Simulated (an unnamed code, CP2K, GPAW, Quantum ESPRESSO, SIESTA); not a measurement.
# One structure in several programs: KAuF3 (P1, 5 atoms in the cell)

Self-consistent single point, at a second geometry (atoms moved at random). First geometry:

```
CELL_PARAMETERS angstrom
      4.48440     0.00000     0.00000
      0.00000     4.48440     0.00000
      0.00000     0.00000     4.48440
ATOMIC_POSITIONS crystal
  K  0.50000 0.50000 0.50000
  Au 0.00000 0.00000 0.00000
  F  0.50000 0.00000 0.00000
  F  0.00000 0.50000 0.00000
  F  0.00000 0.00000 0.50000
```

Second geometry:
```xyz
5
Lattice="4.4844 0.0000 0.0000 0.0000 4.4844 0.0000 0.0000 0.0000 4.4844" Properties=species:S:1:pos:R:3 pbc="T T T"
K      2.2622     2.3202     2.2491
Au    -0.0002     0.0187    -0.0341
F      2.2890    -0.0682    -0.0034
F      0.0142     2.2455     0.0159
F     -0.0808    -0.0317     2.2569
```

Shared settings, as the unnamed code writes them: kpoints.mp_grid.grid = 5 5 5; scf.occupations.method = fermi_dirac; scf.occupations.width = 0.0073 Ry. Potentials and cutoffs stand in the table.

```tsv
code	model	ΔF from the first geometry (meV/atom)	pressure (GPa)	largest force (eV/Å)	cutoff
GPAW	LDA (Perdew-Wang 92), GPAW PAW datasets LDA (gpaw-data 1.0.1)	6.0	–	0.681	950 eV
Quantum ESPRESSO	LDA (PZ), GBRV 1.5 ultrasoft (LDA) pseudopotentials	5.8	-7.22	0.631	40 Ry
unnamed code	LDA (PW92), PAW files made with PBE	5.6	-6.92	0.609	30.9 Ry
CP2K	LDA (Pade form), GPW, DZVP-MOLOPT-SR-GTH basis, GTH-PADE potentials (GTH_POTENTIALS)	7.2	-4.68	–	grid 550 Ry
SIESTA	LDA PW92, numerical atomic orbitals DZP, PseudoDojo LDA standard norm-conserving potentials (rewritten from UPF to PSML)	6.5	-7.84	0.644	grid 400 Ry
```

Size of the force on each atom (eV/Å): Sizes of forces hide their directions.

```tsv
code	K1	Au2	F3	F4	F5
GPAW	0.085	0.681	0.463	0.114	0.428
Quantum ESPRESSO	0.083	0.631	0.420	0.107	0.387
unnamed code	0.084	0.609	0.404	0.103	0.371
SIESTA	0.035	0.644	0.462	0.114	0.410
```

A dash marks a value that a program does not give, or that is left out as unsure.

On the unnamed code's run: spin-orbit coupling is off.

The spread over the programs that give each value: ΔF from the first geometry within 1.6 meV/atom; pressure within 3.16 GPa; largest force within 0.072 eV/Å.

CP2K and SIESTA use small atom-centred bases, whose incompleteness enters pressures, forces and empty levels differently from a plane-wave cutoff. The unnamed code's pressure is given at a fixed set of plane waves, as the other plane-wave codes print theirs; with its correction for the finite basis it is -6.54 GPa (the shift of 0.38 GPa shows how far the cutoff is from converged). The pressure of GPAW is left out: its cutoff lies under the one at which its stress was checked. The same LDA comes in different parametrisations, which differ slightly. In the pressure, CP2K (by 2.39) lies more than 1 GPa from the median of the plane-wave programs.

The starting cell comes from a database of computed structures (which also holds hypothetical and non-ambient phases and stackings), without a prior relaxation at this level. For this run, on top of that: atoms moved at random.

Keys are those of the unnamed code.
